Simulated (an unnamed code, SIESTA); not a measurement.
An unnamed-code input for a self-consistent single point of ZnRh₃ (P1, 4 atoms in the cell) (DFT, LDA (PW92), plane waves, PAW files made with PBE):

Unnamed-code input:
```yaml
crystal:
  lattice:
    - [-1.858279, 1.858279, 3.708628]
    - [1.858279, -1.858279, 3.708628]
    - [1.858279, 1.858279, -3.708628]
  atoms:
    - { symbol: Zn, position: [-0.008305, 0.029397, 0.022610] }
    - { symbol: Rh, position: [0.767726, 0.229416, 0.488482] }
    - { symbol: Rh, position: [0.260184, 0.748821, 0.499480] }
    - { symbol: Rh, position: [0.480394, 0.492365, -0.010573] }
kpoints:
  mp_grid:
    grid: [11, 11, 11]
hamiltonian:
  xc: lda
  pseudopotentials:
    paw: { folder: ./paw }
    kind: paw
scf:
  occupations:
    method: gaussian
    width: 0.0037 Ry
output:
  forces: true
  eigenvalues: true
  stress: true
```

Translate this input to SIESTA.

This is the input that was run; spellings and numerical settings could be chosen otherwise.

```
# files in the folder: Zn.psml Rh.psml (PseudoDojo LDA standard)
SystemName  ZnRh3
SystemLabel znrh3

NumberOfAtoms                4
NumberOfSpecies              2
%block ChemicalSpeciesLabel
  1 30 Zn
  2 45 Rh
%endblock ChemicalSpeciesLabel
LatticeConstant              1.0 Bohr
%block LatticeVectors
    -3.511638373    3.511638373    7.008291218
     3.511638373   -3.511638373    7.008291218
     3.511638373    3.511638373   -7.008291218
%endblock LatticeVectors
AtomicCoordinatesFormat      Bohr
%block AtomicCoordinatesAndAtomicSpecies
     0.211793934   -0.052997646   -0.010638586  1
    -0.174977917    3.605722188    3.564837411  2
     3.469909574    0.038076695    3.570899583  2
     0.004909270   -0.079166375    6.891477020  2
%endblock AtomicCoordinatesAndAtomicSpecies

XC.functional                LDA
XC.authors                   PW92
PAO.BasisSize                DZP
PAO.EnergyShift              0.005 Ry
MeshCutoff                   350 Ry
%block kgrid.MonkhorstPack
   11   0   0  0.0
    0  11   0  0.0
    0   0  11  0.0
%endblock kgrid.MonkhorstPack
OccupationFunction           MP
OccupationMPOrder            0
ElectronicTemperature        0.05 eV

MaxSCFIterations             150
SCF.Mixer.Method             Pulay
SCF.Mixer.Weight             0.1
SCF.Mixer.History            8
SCF.DM.Tolerance             1.0E-04
Diag.ParallelOverK           true
WriteForces                  true
```

Basis settings and potentials, where a program has them, do not carry over. This input uses DFT, LDA PW92, numerical atomic orbitals DZP, PseudoDojo LDA standard norm-conserving potentials (rewritten from UPF to PSML). LDA parametrisations can differ slightly between programs. The width in Ry is rounded to four decimals.

The starting cell comes from a database of computed structures (which also holds hypothetical and non-ambient phases and stackings), without a prior relaxation at this level. Its lattice was rescaled by a random factor within 2.5 % of one. For this run, on top of that: atoms moved at random.
